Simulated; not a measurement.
A structure of (MgO)6/(AlN)6 rock salt (001) superlattice on MgO (AlN held in this type, which need not be the stable form) off equilibrium:

```xyz
24
Lattice="3.0078 0.0000 0.0000 0.0000 3.0078 0.0000 0.0000 0.0000 24.6029" Properties=species:S:1:pos:R:3 pbc="T T T"
Mg     0.0000     0.0000     0.0000
O      1.5039     1.5039     0.0000
Mg     1.5039     1.5039     2.1268
O      0.0000     0.0000     2.1268
Mg     0.0000     0.0000     4.2536
O      1.5039     1.5039     4.2536
Mg     1.5039     1.5039     6.3804
O      0.0000     0.0000     6.3804
Mg     0.0000     0.0000     8.5072
O      1.5039     1.5039     8.5072
Mg     1.5039     1.5039    10.6340
O      0.0000     0.0000    10.6340
Al     0.0000     0.0000    12.6843
N      1.5039     1.5039    12.6843
Al     1.5039     1.5039    14.6579
N      0.0000     0.0000    14.6579
Al     0.0000     0.0000    16.6316
N      1.5039     1.5039    16.6316
Al     1.5039     1.5039    18.6053
N      0.0000     0.0000    18.6053
Al     0.0000     0.0000    20.5790
N      1.5039     1.5039    20.5790
Al     1.5039     1.5039    22.5526
N      0.0000     0.0000    22.5526
```

Computed with PBE (plane waves to 420 eV, PAW). No spin–orbit coupling. Its k-point mesh 8×8×1, Fermi–Dirac width 0.01 eV.

Task: What forces act on the atoms (eV/Å, in the order given), and what is the pressure?

Result: 
| atom | Fx | Fy | Fz |
|---|---|---|---|
| Mg1 | 0.000 | 0.000 | 0.227 |
| O2 | 0.000 | 0.000 | -0.031 |
| Mg3 | 0.000 | 0.000 | 0.019 |
| O4 | 0.000 | 0.000 | 0.017 |
| Mg5 | 0.000 | 0.000 | 0.001 |
| O6 | 0.000 | 0.000 | -0.001 |
| Mg7 | 0.000 | 0.000 | -0.001 |
| O8 | 0.000 | 0.000 | 0.001 |
| Mg9 | 0.000 | 0.000 | -0.019 |
| O10 | 0.000 | 0.000 | -0.017 |
| Mg11 | 0.000 | 0.000 | -0.227 |
| O12 | 0.000 | 0.000 | 0.031 |
| Al13 | 0.000 | 0.000 | 0.120 |
| N14 | 0.000 | 0.000 | 0.173 |
| Al15 | 0.000 | 0.000 | 0.006 |
| N16 | 0.000 | 0.000 | -0.041 |
| Al17 | 0.000 | 0.000 | -0.003 |
| N18 | 0.000 | 0.000 | 0.004 |
| Al19 | 0.000 | 0.000 | 0.003 |
| N20 | 0.000 | 0.000 | -0.004 |
| Al21 | 0.000 | 0.000 | -0.006 |
| N22 | 0.000 | 0.000 | 0.041 |
| Al23 | 0.000 | 0.000 | -0.120 |
| N24 | 0.000 | 0.000 | -0.173 |

Pressure: -5.05 GPa.
